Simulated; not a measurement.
A self-consistent single point of NbP (I4_1md, 4 atoms in the cell) with the unnamed code.

Method of the run: LDA (PW92), default PAW files made with PBE (plane waves; the unnamed code).

```
NbP
1.0
   -1.67710     1.67710     5.74757
    1.67710    -1.67710     5.74757
    1.67710     1.67710    -5.74757
Nb P
2 2
Direct
  0.74988   0.74988   0.00000
  0.49988   0.99988   0.50000
  0.33275   0.33275   0.00000
  0.08275   0.58275   0.50000
```

Reference input (self-consistent single point, DFT, LDA (PW92), plane waves, default PAW files made with PBE): basis.ecutwfc = 420 eV; kpoints.mp_grid.grid = 14 14 14; kpoints.mp_grid.shift = 0.5 0.5 0.5; hamiltonian.xc = lda; hamiltonian.pseudopotentials = {kind: paw} (the program's default PAW files); scf.occupations.method = cold; scf.occupations.width = 0.1 eV. This run's input differs from it in these lines:

Unnamed-code input:
```diff
@@ -19,3 +19,3 @@
 scf:
-  occupations: { method: cold, width: 0.1 eV }
+  occupations: { method: cold, width: 0.5 eV }
 output:
```

Output, abridged:

```
SCF iter   1: F=—  HF=-10341.416966 eV  |F-HF|=—  |Δ(HF+E_count)|=         —  Δρ=9.66e-3  dr2=2.96e-2  ethr=1.77e-3  ⟨swp⟩=5.0  Hψ=25352  notcnv=0
all-band conjugate gradients solve this SCF's bands
preconditioner: auto → Kerker (q_TF=auto, 2.475 Å⁻¹)
SCF iter   2: F=—  HF=-10341.412411 eV  |F-HF|=—  |Δ(HF+E_count)|=   4.56e-3  S|Δr|=    0.00e0  Δρ=5.35e-3  dr2=8.90e-3  ethr=8.21e-5  ⟨swp⟩=1.0  Hψ=7440  notcnv=0
SCF iter   3: F=—  HF=-10341.410707 eV  |F-HF|=—  |Δ(HF+E_count)|=   1.70e-3  S|Δr|=    0.00e0  Δρ=6.17e-4  dr2=2.73e-4  ethr=2.47e-5  ⟨swp⟩=2.6  Hψ=7882  notcnv=0
SCF iter   4: F=—  HF=-10341.410636 eV  |F-HF|=—  |Δ(HF+E_count)|=   7.04e-5  S|Δr|=    0.00e0  Δρ=1.34e-4  dr2=1.20e-5  ethr=7.57e-7  ⟨swp⟩=2.5  Hψ=7922  notcnv=0
SCF iter   5: F=—  HF=-10341.410634 eV  |F-HF|=—  |Δ(HF+E_count)|=   2.34e-6  S|Δr|=    0.00e0  Δρ=2.36e-5  dr2=3.60e-7  ethr=3.34e-8  ⟨swp⟩=2.4  Hψ=7944  notcnv=0
SCF iter   6: F=-10341.410634 eV  HF=-10341.410634 eV  |F-HF|=2.96e-9  |Δ(HF+E_count)|=   5.33e-9  S|Δr|=    0.00e0  Δρ=4.21e-6  dr2=1.17e-8  ethr=2.78e-10  ⟨swp⟩=5.7  Hψ=23056  notcnv=0
SCF 1 converged in 6 iterations: F = -10341.410634 eV  dr2 = 1.17e-8
Stability not checked (fill_not_monotonic)
Free energy (F): -10341.410634 eV
Internal energy: -10341.538040 eV  (E = F + TS)
E sigma→0 (E₀):  -10341.453103 eV
Entropy (-TS):   0.127406 eV (31.852 meV/atom)
Fermi energy:    14.427522 eV
--- Forces (eV/Å), atoms counted from 1 ---
  atom   1  Nb    -0.00000000     0.00000000    -0.01375939
  atom   2  Nb     0.00000000     0.00000000    -0.01375939
  atom   3  P     -0.00000000     0.00000000     0.01376720
  atom   4  P      0.00000000    -0.00000000     0.01376720
--- Stress (GPa, compression-positive) ---
      -10.458896       0.000000      -0.000000
        0.000000     -10.458896      -0.000000
       -0.000000      -0.000000      -9.957231
  P = ⅓ Tr σ = -10.2917 GPa (-102.917 kbar)
  The stress holds the Pulay correction. Without it, at fixed plane waves, as pw.x and ABINIT print it: P = -10.3262 GPa
```

The run converged in 6 iterations. Against the reference run the free energy goes up by 15.8 meV/atom, the pressure goes from -10.03 to -10.29 GPa and the forces reverse direction: along z, that on each Nb atom goes from +0.0135 to -0.0138 eV/Å, and those on the P atoms do the opposite.

The starting cell comes from a database of computed structures (which also holds hypothetical and non-ambient phases and stackings), without a prior relaxation at this level. Its lattice was rescaled by a random factor within 2.5 % of one. Spin polarisation is off. With a pressure of about -10 GPa the cell is away from its equilibrium volume at this level. The unnamed code's pressure includes its estimate of the finite-basis (Pulay) stress.

Cost on one core of a shared machine: roughly 30 s.
